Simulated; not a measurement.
# A computed series for BN: response to strain

Take BN in the zinc blende structure (space group F-43m, No. 216) as the base.

```xyz
2
Lattice="0.0000 1.8028 1.8028 1.8028 0.0000 1.8028 1.8028 1.8028 0.0000" Properties=species:S:1:pos:R:3 pbc="T T T"
B      0.0000     0.0000     0.0000
N      0.9014     0.9014     0.9014
```

Cartesian axes are those of the cell as printed.

The cell is strained along z with the other cell strains held at zero, and any free atomic positions relax.

Calculations: PBEsol (PAW, without spin-orbit coupling).

Notes on the quantities. energy relative to the base: free energy F.

```csv
uniaxial strain ε_zz (%),energy relative to the base (meV/atom)
0,0.0
0.5,0.4
1,1.4
1.5,?
2,5.7
2.5,8.9
3,12.8
```

### Question
Fit ΔE = Aε² + Bε³ (ε in %) to the rows shown and predict the withheld row.

### Answer
Least squares on the printed values gives A = 1.43 and B = -0.0017 meV/atom (largest residual 0.0 meV/atom); this predicts 3.2 meV/atom, and the run gives 3.2 meV/atom, in agreement. B is too small to be resolved from energies rounded to 0.1 meV/atom, so neither its size nor its sign carries meaning: the response is quadratic within the rounding.

Whether these cells are dynamically stable was not tested.
